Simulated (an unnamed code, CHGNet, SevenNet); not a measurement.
## BaS3 (P-42₁m, No. 113): properties by level of theory

```json
[
 {"level (code)": "CHGNet-r²SCAN", "lattice constant a (Å)": "(withheld)", "lattice parameter c (Å)": "4.256"},
 {"level (code)": "SevenNet-0", "lattice constant a (Å)": "6.925", "lattice parameter c (Å)": "4.314"},
 {"level (code)": "LDA (unnamed code)", "lattice constant a (Å)": "6.712", "lattice parameter c (Å)": "4.042"},
 {"level (code)": "PBEsol+SOC (unnamed code)", "lattice constant a (Å)": "6.792", "lattice parameter c (Å)": "(withheld)"},
 {"level (code)": "r²SCAN (unnamed code)", "lattice constant a (Å)": "6.924", "lattice parameter c (Å)": "4.204"},
 {"level (code)": "r²SCAN+SOC (unnamed code)", "lattice constant a (Å)": "6.924", "lattice parameter c (Å)": "4.204"}
]
```

Task: What belongs in the gaps?

Result: 
- CHGNet-r²SCAN, lattice constant a (Å): 7.002
- PBEsol+SOC (unnamed code), lattice parameter c (Å): 4.100

The unnamed code's density-functional and Hartree–Fock values are scalar-relativistic unless marked +SOC, with PAW data made under PBE.
